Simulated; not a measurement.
Structure of liquid or glassy (it is in mid-quench) Ge24N32 (periodic cell): The frame is taken from the quench, at a set temperature of 1125 K (mean kinetic temperature of the ramp that ends there 1250 K), run with the CHGNet potential and a short-range wall. N atoms were pushed apart under 1.9 Å during the dynamics, to hinder bonds among them. The volume is set by the preparation, not predicted. It is a model cell: composition and starting density were chosen by hand, and all elements were melted together. Levels lie close to the Fermi energy in this frame, and no moments were tried. The stretch lasted under a few ps.

```
Ge3N4
1.0
    9.27402     0.00000     0.00000
    0.00000     9.27402     0.00000
    0.00000     0.00000     9.27402
Ge N
24 32
Direct
  0.62587   0.39761   0.91741
  0.62745   0.06484   0.91099
  0.35640   0.19425   0.80342
  0.22869   0.53629   0.26891
  0.32615   0.18495   0.13805
  0.17159   0.98619   0.34230
  0.39381   0.84540   0.13853
  0.13213   0.98857   0.64612
  0.51425   0.48965   0.57554
  0.93950   0.36185   0.06648
  0.97291   0.75971   0.79766
  0.18085   0.27882   0.50239
  0.99226   0.71730   0.12831
  0.87678   0.42388   0.69081
  0.88602   0.16745   0.43868
  0.00074   0.65515   0.47480
  0.66950   0.06488   0.22212
  0.27587   0.70625   0.60027
  0.09266   0.04111   0.99906
  0.57520   0.19545   0.58058
  0.69056   0.74988   0.04541
  0.51712   0.49515   0.21677
  0.71105   0.76153   0.38594
  0.35108   0.62024   0.89955
  0.87431   0.71149   0.96495
  0.23236   0.14657   0.64310
  0.59719   0.85304   0.91445
  0.67149   0.85444   0.21773
  0.82542   0.40006   0.88135
  0.52107   0.07707   0.74325
  0.17903   0.71527   0.78474
  0.42202   0.32461   0.51080
  0.43136   0.39032   0.81671
  0.38055   0.64482   0.19550
  0.97400   0.29619   0.56391
  0.86475   0.16591   0.25820
  0.11852   0.88181   0.13732
  0.00177   0.00304   0.46999
  0.90814   0.59964   0.65248
  0.23553   0.17190   0.96125
  0.19063   0.19173   0.33037
  0.56382   0.19055   0.06888
  0.58659   0.60380   0.39024
  0.96512   0.16478   0.11002
  0.42493   0.80484   0.94476
  0.63458   0.55532   0.06968
  0.00519   0.95522   0.84095
  0.36372   0.37065   0.21873
  0.35477   0.00750   0.21985
  0.87786   0.64610   0.29277
  0.69220   0.09693   0.44168
  0.67220   0.37782   0.66454
  0.08043   0.51977   0.14904
  0.23152   0.86053   0.50842
  0.43899   0.63243   0.67620
  0.17194   0.57978   0.47537
```

The numbers are results of PBE, scalar-relativistic without spin-orbit coupling (plane waves to 420 eV, PAW), not measurements. Sampling: the zone centre alone; Fermi-Dirac width 0.1 eV; no spin polarisation. One k-point is coarse where levels lie close to the Fermi energy, as here: forces can move by some tenths of an eV/Å on a denser mesh.

### Question
What static pressure (without the ions' kinetic part) does the frame have on this sampling and cutoff?

### Answer
-1.51 GPa

### Question
What forces act on the atoms?

### Answer

| atom | Fx | Fy | Fz |
|---|---|---|---|
| Ge1 | -0.44 | 0.55 | -0.46 |
| Ge2 | 1.48 | -1.37 | -0.37 |
| Ge3 | -0.25 | 0.68 | -1.90 |
| Ge4 | 1.61 | -1.40 | 0.65 |
| Ge5 | 1.55 | 2.54 | 2.86 |
| Ge6 | -0.54 | 0.00 | 0.03 |
| Ge7 | -0.48 | -3.63 | -0.68 |
| Ge8 | -2.95 | -1.86 | -0.80 |
| Ge9 | 2.08 | 0.14 | -1.24 |
| Ge10 | 0.38 | 0.92 | 0.13 |
| Ge11 | 1.25 | -1.62 | 0.78 |
| Ge12 | 1.50 | 0.48 | 0.78 |
| Ge13 | 0.15 | -1.23 | 0.82 |
| Ge14 | -2.05 | -4.02 | -0.84 |
| Ge15 | 0.87 | -1.66 | 4.36 |
| Ge16 | -4.10 | 0.35 | -1.16 |
| Ge17 | 1.22 | 1.57 | 1.59 |
| Ge18 | 0.71 | -2.22 | 2.32 |
| Ge19 | -2.09 | -2.13 | 0.75 |
| Ge20 | 0.04 | 0.92 | -0.18 |
| Ge21 | 1.67 | -1.92 | -0.37 |
| Ge22 | 1.09 | 2.11 | 1.51 |
| Ge23 | 0.84 | -1.61 | 1.56 |
| Ge24 | -0.64 | -0.48 | -2.81 |
| N25 | 0.15 | 0.33 | 1.18 |
| N26 | 2.03 | 2.14 | 2.26 |
| N27 | -2.93 | 0.39 | -0.84 |
| N28 | -1.05 | 1.99 | -1.80 |
| N29 | 1.36 | -1.10 | 2.48 |
| N30 | -1.45 | 1.38 | -0.53 |
| N31 | -0.30 | -0.51 | -0.27 |
| N32 | -0.21 | -0.55 | 0.21 |
| N33 | 0.32 | -0.16 | 2.13 |
| N34 | -1.84 | 2.06 | -0.32 |
| N35 | 0.36 | 1.06 | -0.07 |
| N36 | -0.84 | -0.42 | -9.20 |
| N37 | 0.40 | -0.18 | 0.97 |
| N38 | 0.52 | -0.67 | 1.28 |
| N39 | 1.34 | 5.92 | -0.98 |
| N40 | -0.02 | -0.29 | 0.23 |
| N41 | -0.53 | -1.34 | -1.82 |
| N42 | -0.26 | -0.78 | 0.38 |
| N43 | -1.22 | -2.62 | 1.16 |
| N44 | -1.20 | 1.13 | 1.05 |
| N45 | 2.56 | 2.15 | -0.18 |
| N46 | 0.01 | -1.62 | -1.50 |
| N47 | 0.74 | 1.26 | -2.81 |
| N48 | -0.36 | 0.53 | -0.19 |
| N49 | 0.51 | 0.97 | 1.83 |
| N50 | 1.09 | 1.79 | 2.27 |
| N51 | -1.04 | 0.45 | 0.48 |
| N52 | -0.21 | -0.47 | -0.87 |
| N53 | -1.82 | -0.01 | -2.42 |
| N54 | -0.74 | 3.50 | -0.77 |
| N55 | -0.49 | 1.38 | 1.43 |
| N56 | 2.25 | -2.84 | -2.14 |
(forces in eV/Å)
